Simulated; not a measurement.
Response to strain in ScCuO2

The parent structure is ScCuO$_{2}$ (space group P6_3/mmc, No. 194).

```
ScCuO2
1.0
    3.20286     0.00000     0.00000
   -1.60143     2.77376     0.00000
    0.00000     0.00000    11.28434
Cu Sc O
2 2 4
Direct
  0.33333   0.66667   0.25000
  0.66667   0.33333   0.75000
  0.00000   0.00000   0.00000
  0.00000   0.00000   0.50000
  0.33333   0.66667   0.08947
  0.66667   0.33333   0.58947
  0.33333   0.66667   0.41053
  0.66667   0.33333   0.91053
```

Cartesian axes are those of the cell as printed.

Strains are applied to the cell and any free atomic positions relax.

Computed with an electronic-structure code, PBEsol, PAW, cutoff 420 eV, no SOC.

Notes on the quantities. pressure: mean of the normal stresses, compression positive; energy relative to the base: free energy F.

```csv
case,pressure,electron mass,band gap,energy relative to the base,volume per atom
base,0.00 GPa,–,2.33 eV,0 meV/atom,12.53 Å³
uniaxial strain ε_zz = +0.75 %,___,1.0 mₑ (at M),2.31 eV,+0.9 meV/atom,12.63 Å³
uniaxial strain ε_zz = +1.50 %,-2.91 GPa,"1.2 mₑ along k, 1.0 mₑ across (at M)",2.30 eV,+3.4 meV/atom,12.72 Å³
uniaxial strain ε_zz = +2.25 %,-4.27 GPa,"1.4 mₑ along k, 0.99 mₑ across (at M)",___,+7.5 meV/atom,12.81 Å³
uniaxial strain ε_zz = +3.00 %,-5.55 GPa,–,2.27 eV,+13 meV/atom,12.91 Å³
```

**Question.** Complete the table.

**Answer.** 
- uniaxial strain ε_zz = +0.75 %, pressure: -1.49 GPa
- uniaxial strain ε_zz = +2.25 %, band gap: 2.28 eV

Masses are band curvatures over ±0.01 Å⁻¹ around the edge. Along k means along the line from Γ to the band edge. Whether these cells are dynamically stable was not tested. No Hubbard U is applied. The final runs are not spin-polarised.
